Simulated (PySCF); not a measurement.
PySCF 2.14.0, R2SCAN/def2-svp, df: W(NH)(NMe)(F)(SH) (C[N]=[W](=[NH])([F])[SH]), 11 atoms. The geometry is a generated start, not checked to be a minimum at this level.

| Item | Value |
|---|---|
| task | energy |
| method | r2scan |
| basis | def2-svp |
| two-electron scheme | density fitting |
| mol.max_memory | 3000 MB |
| mf.max_cycle | 100 |
| mf.init_guess | minao (default) |
| mf.DIIS | CDIIS (default) |
| mf.conv_tol | 1e-09 (default) |
| mf.grids.level | 3 (default) |
| effective core potentials | those of the basis set, past Kr |
| basis functions | 131 |
| grid points | 148416 |

```xyz
11

W     -0.6587     0.5249     0.6737
N     -1.8890    -0.7638     0.6509
H     -2.5000    -1.5449     0.4063
N      0.5657     0.3577    -0.6143
C      1.2996    -0.0762    -1.7438
H      1.8435    -1.0002    -1.5095
H      0.6178    -0.2818    -2.5810
H      2.0260     0.6798    -2.0654
F     -1.3853     2.2845     0.7116
S      0.5607     0.1615     2.6939
H     -0.4803    -0.3415     3.3777
```

Charge 0 and multiplicity 1 are set for this test and not shown to be the ground state.

One run each on 2 threads, 1 BLAS thread. Values of diis_space tried: 3, 5, 8 (default), 12, 20.

Q: How does the count of Fock builds change with diis_space, and where is it least?

A: Fewest Fock builds, within one of each other: 8 (default) with 15, 12 with 15, 20 with 15. The count rises to 17 at 5. The run ends without SCF convergence in 100 cycles at 3.

| diis_space | Fock builds | end |
|---|---|---|
| 3 | 101 | no convergence |
| 5 | 17 | same solution |
| 8 (default) | 15 | same solution |
| 12 | 15 | same solution |
| 20 | 15 | same solution |
